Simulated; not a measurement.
ZrN: biaxial strain +3.33 %, plane normal [001], relaxed out of plane

Base system: ZrN in the rock salt structure (space group Fm-3m, No. 225; a = 4.5951 Å; relaxed with 0.1 eV smearing). Axes: x, y, z lie along the cube axes.

The change: tensile biaxial strain of 3.33 % in the plane normal to [001], as in epitaxy on a mismatched substrate; the out-of-plane cell vector and the atoms relax.

Calculations: PBE (PAW, no SOC). Γ-centred 22×22×22 mesh, Fermi–Dirac width 0.1 eV.

* **Volume per atom**: 12.78 Å³ (base 12.13 Å³)
* **Space group**: I4/mmm (No. 139) (base Fm-3m (No. 225))
* **Energy relative to the base (free energy F)**: +44 meV/atom
* **Band gap**: zero (base zero)
* **Out-of-plane strain**: -1.32 %
* **Ratio −ε⊥/ε∥**: 0.39
* **Mean in-plane stress (compression positive)**: -15.8 GPa

Whether these cells are dynamically stable was not tested. The final runs are not spin-polarised. An odd electron count without spin: ZrN.
